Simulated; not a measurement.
A structure of In-slab on GaN-ML (a run towards one local minimum of the spacing) (the planes next to the gap being Ga/N below and In above; GaN-ML a predicted or substrate-bound sheet, here free; layers strained to one cell) off equilibrium:

```yaml
crystal:
  lattice:
    - [3.20705, 0.00000, 0.00000]
    - [-1.60352, 2.77738, 0.00000]
    - [0.00000, 0.00000, 29.24100]
  atoms:
    - { symbol: Ga, position: [0.33333, 0.66667, 0.30779] }
    - { symbol: N, position: [0.66666, 0.33333, 0.30779] }
    - { symbol: In, position: [0.33333, 0.66667, 0.41380] }
    - { symbol: In, position: [0.00000, 0.00000, 0.50660] }
    - { symbol: In, position: [0.66666, 0.33333, 0.59940] }
    - { symbol: In, position: [0.33333, 0.66667, 0.69220] }
```

Method: PBE (plane waves to 420 eV, PAW). Spin–orbit coupling is left out. Its k-point mesh 15×15×1, Fermi–Dirac width 0.05 eV. A dipole correction is on.

Question: What forces act on the atoms (eV/Å, in the order given)?

Answer: 
```tsv
atom	Fx	Fy	Fz
Ga1	0.000	0.000	-0.010
N2	0.000	0.000	-0.363
In3	0.000	0.000	0.079
In4	0.000	0.000	0.144
In5	0.000	0.000	-0.107
In6	0.000	0.000	0.255
```
